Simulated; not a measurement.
Base system: ZrSi2 (space group Cmcm, No. 63; a = 3.7044 Å, b = 14.7922 Å, c = 3.6789 Å). Axes: x, y, z lie along a, b, c of the conventional cell.

Method: Kohn–Sham DFT with the PBE functional, run with PAW and 420 eV plane waves, no spin-orbit coupling.

Strains are applied to the cell and any free atomic positions relax; under stress the whole cell relaxes.

One change was made to it. Results:

The shortest interatomic distance grows by 0.0065 Å (2.420 Å → 2.427 Å); the energy grows by 10 meV/atom.

Q: What was done to the base?
A) strain tensor (xx, yy, zz, yz, xz, xy) = (−0.64, −0.76, −1.01, +0.70, −0.59, −0.60) %
B) strain tensor (xx, yy, zz, yz, xz, xy) = (−0.58, −1.09, +1.73, +0.48, −1.32, +0.80) %
C) uniaxial stress, 3 GPa tension along x

A: B, strain tensor (xx, yy, zz, yz, xz, xy) = (−0.58, −1.09, +1.73, +0.48, −1.32, +0.80) %. For comparison, the energy relative to the base in the other runs: uniaxial stress, 3 GPa tension along x gives +2.6 meV/atom; strain tensor (xx, yy, zz, yz, xz, xy) = (−0.64, −0.76, −1.01, +0.70, −0.59, −0.60) % gives +7.2 meV/atom.

Without a gap, meshes like the base's 13×13×13 leave anisotropic stresses uncertain by several tenths of a GPa, and small strain energies with them. Beyond what the load breaks, stability against distortions was not tested. All final runs are without spin polarisation.
